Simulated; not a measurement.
## CaSe: biaxial strain +2.50 %, plane normal [001], relaxed out of plane

Base system: CaSe in the rock salt structure (space group Fm-3m, No. 225; a = 5.8685 Å). Axes: x, y, z lie along the cube axes.

Now apply this change: tensile biaxial strain of 2.50 % in the plane normal to [001], as in epitaxy on a mismatched substrate; the out-of-plane cell vector and the atoms relax.

Computed with Kohn–Sham DFT with the PBEsol functional, run with PAW and 420 eV plane waves, no spin-orbit coupling. Γ-centred 10×10×10 mesh, Fermi–Dirac width 0.05 eV.

| quantity | base | changed | shift |
|---|---|---|---|
| volume per atom | 25.26 Å³ | 26.33 Å³ | +1.07 Å³ |
| space group | Fm-3m (No. 225) | I4/mmm (No. 139) | – |
| energy relative to the base (free energy F) | 0 meV/atom | +12 meV/atom | +12 meV/atom |
| pressure (mean of the normal stresses, compression positive) | 0.0 kbar | -18.6 kbar | -18.6 kbar |
| band gap | 1.88 eV | 1.96 eV | +0.08 eV |
| gap character | – | indirect, Γ → M | – |
| electron mass | 1.4 mₑ along k, 0.27 mₑ across (at X) | 1.4 mₑ along k, 0.29 mₑ across (at M) | – |
| valence-band top at Γ (three highest levels, from the VBM) | 0.00, 0.00, 0.00 eV | 0.00, -0.01, -0.01 eV | – |
| out-of-plane strain | – | -0.78 % | – |
| ratio −ε⊥/ε∥ | – | 0.31 | – |
| mean in-plane stress (compression positive) | – | -2.8 GPa | – |

Effective masses come from finite differences of ±0.01 Å⁻¹. Along k means along the line from Γ to the band edge. Whether these cells are dynamically stable was not tested. k-point labels follow each cell's own Brillouin zone.
